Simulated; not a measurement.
System: spinel GeNi2O4. Method: rVV10 (PAW).

Numerical settings: plane-wave cutoff 520 eV, 12×12×12 k mesh, Fermi–Dirac smearing 0.05 eV, spin-polarised start, scalar-relativistic PAW data made under PBE.

The cell is scaled about its equilibrium volume:

```json
[
 {"V (Å³/atom)": "9.991", "P (GPa)": "8.22", "direct gap at Γ (eV)": "1.122", "smallest gap on the k mesh (eV)": "0.825"},
 {"V (Å³/atom)": "10.199", "P (GPa)": "3.89", "direct gap at Γ (eV)": "1.054", "smallest gap on the k mesh (eV)": "0.826"},
 {"V (Å³/atom)": "10.407", "P (GPa)": "0.01", "direct gap at Γ (eV)": "0.989", "smallest gap on the k mesh (eV)": "0.826"},
 {"V (Å³/atom)": "10.615", "P (GPa)": "-3.45", "direct gap at Γ (eV)": "0.927", "smallest gap on the k mesh (eV)": "0.826"},
 {"V (Å³/atom)": "10.823", "P (GPa)": "-6.55", "direct gap at Γ (eV)": "0.868", "smallest gap on the k mesh (eV)": "0.824"}
]
```

The fundamental gap (0.83 eV at the equilibrium volume, on the SCF mesh) lies elsewhere than Γ–Γ.

Note: the magnetic order (ferromagnetic, all Ni moments parallel) was assumed, not searched for or taken from measurement; the relaxation could not lower the start's symmetry, so the cell can be a saddle point above a distorted one.

Spin–orbit coupling is not included.

The program is a first-principles code.
